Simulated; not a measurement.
# VPbO$_{3}$ (space group P4mm, No. 99; ferromagnetic)

```yaml
crystal:
  lattice:
    - [3.75111, 0.00000, 0.00000]
    - [0.00000, 3.75111, 0.00000]
    - [0.00000, 0.00000, 4.73230]
  atoms:
    - { symbol: V, position: [0.00000, 0.00000, 0.56753] }
    - { symbol: Pb, position: [0.50000, 0.50000, 0.00740] }
    - { symbol: O, position: [0.00000, 0.00000, 0.21673] }
    - { symbol: O, position: [0.00000, 0.50000, 0.68996] }
    - { symbol: O, position: [0.50000, 0.00000, 0.68996] }
```

Method: plane-wave PAW DFT at the PBEsol level (unnamed code 420 eV), no spin-orbit coupling. Γ-centred 12×12×10 mesh, Fermi–Dirac width 0.05 eV.

| Quantity | Value |
|---|---|
| Volume per atom | 13.32 Å³ |
| Density | 7.63 g/cm³ |
| Band gap | zero |
| Magnetic state | ferromagnetic |
| Total energy | -3264.927 eV/atom (σ→0; compares only within this code and set-up) |

The magnetic state is the one reached from the starting moments; the real material's order can differ, and small cells can't hold many antiferromagnetic ones. No phonon test of stability was made. No Hubbard U is applied, and correlation can decide whether such a compound is a metal.
